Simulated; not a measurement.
The structure below was relaxed with PBEsol (plane waves to 420 eV, PAW, scalar-relativistic without spin-orbit coupling), earlier PAW set, at pressure 50 GPa.

```yaml
crystal:
  lattice:
    - [6.67465, 0.00000, 0.00000]
    - [-3.33733, 5.78042, 0.00000]
    - [0.00000, 0.00000, 2.85097]
  atoms:
    - { symbol: Ge, position: [0.66667, 0.33333, 0.00000] }
    - { symbol: Ge, position: [0.33333, 0.66667, 0.00000] }
    - { symbol: Ge, position: [0.00000, 0.00000, 0.50000] }
    - { symbol: Pd, position: [0.62254, 0.00000, 0.50000] }
    - { symbol: Pd, position: [0.37746, 0.37746, 0.50000] }
    - { symbol: Pd, position: [0.00000, 0.62254, 0.50000] }
    - { symbol: Pd, position: [0.00000, 0.28719, 0.00000] }
    - { symbol: Pd, position: [0.28719, 0.00000, 0.00000] }
    - { symbol: Pd, position: [0.71281, 0.71281, 0.00000] }
```

### Question
Find the space group and the Wyckoff positions.

### Answer
Space group P-62m (No. 189); a = b = 6.675 Å, c = 2.851 Å, α = β = 90.00°, γ = 120.00°

```csv
atom,site,symmetry,x,y,z
Ge,2c,-6..,0.3333,0.6667,0.0000
Ge,1b,-62m,0.0000,0.0000,0.5000
Pd,3g,m2m,0.3775,0.3775,0.5000
Pd,3f,m2m,0.0000,0.2872,0.0000
```

### Question
Describe the coordination.

### Answer
The crystal has 9 atoms in its conventional cell. Conventional cell: a = b = 6.675 Å, c = 2.851 Å, α = β = 90.00°, γ = 120.00°. Ge1 has 3 Pd at 2.394 Å and 6 Pd at 2.533 Å and 2 Ge at 2.851 Å. Ge2 has 6 Pd at 2.389 Å and 3 Pd at 2.519 Å and 2 Ge at 2.851 Å. Pd1 has 5 Ge at 2.519–2.533 Å and 6 Pd at 2.654–2.688 Å and 2 Pd at 2.851 Å. Pd2 is surrounded by 4 Ge at 2.389–2.394 Å and 6 Pd at 2.654–2.688 Å and 2 Pd at 2.851 Å. (Neighbours: all atoms up to 2.851 Å, the repeat along c.)

Load acts through the strain it causes; cell and atoms are relaxed under it. Whether these cells are dynamically stable was not tested. Competing high-pressure phases were not computed. All final runs are without spin polarisation. The cell was made from Pd$_{2}$Ge (space group P-62m, No. 189; a cell from a computed database, its experimental status unchecked) by this change: pressure 50 GPa.

The program is a code for electronic structure.
